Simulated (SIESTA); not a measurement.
# A short convergence ladder for In (I4/mmm, 1 atom in the cell)

```
In
1.0
   -1.62987     1.62987     2.48243
    1.62987    -1.62987     2.48243
    1.62987     1.62987    -2.48243
In
1
Cartesian
  0.00000   0.00000   0.00000
```

Base method: GGA PBE, numerical atomic orbitals TZP, PseudoDojo PBE standard norm-conserving potentials (rewritten from UPF to PSML) (SIESTA).

Base settings: XC.functional = GGA; XC.authors = PBE; potentials = PseudoDojo PBE standard; PAO.BasisSize = TZP; PAO.EnergyShift = 0.01 Ry; MeshCutoff = 400 Ry; kgrid.MonkhorstPack = 8 8 8; OccupationFunction = FD; ElectronicTemperature = 1160.45 K; MaxSCFIterations = 150.

Core times come from one kind of shared machine, to one figure; runs under 30 s give none.

**The size of a vacancy's supercell**

On In (I4/mmm, 2 atoms in the cell), and larger cells.

Steps: 2 x 1 x 1 supercell, one In atom taken out, nothing relaxed; 2 x 2 x 1 supercell, one In atom taken out, nothing relaxed; and so on, with the mesh thinned in proportion.

Only quantities that move along the ladder and can be compared are tabulated.

| atoms | unrelaxed vacancy energy (eV) | core time / last (rough) |
|---|---|---|
| 2 | 0.548 | 0.1 |
| 4 | 0.602 | 0.4 |
| 8 | 0.637 | 0.7 |
| 12 | 0.555 | 1.0 |
| 18 | 0.533 | 1 |

Smallest size that holds the unrelaxed vacancy energy within 0.05 eV of the last step, with all finer ones: 12; the step before is off by 0.10 eV.

On the base run: the starting cell has typed, rounded lattice constants, without a prior relaxation at this level. Its lattice was rescaled by up to half a per cent. Values carry the incompleteness of an atom-centred basis.
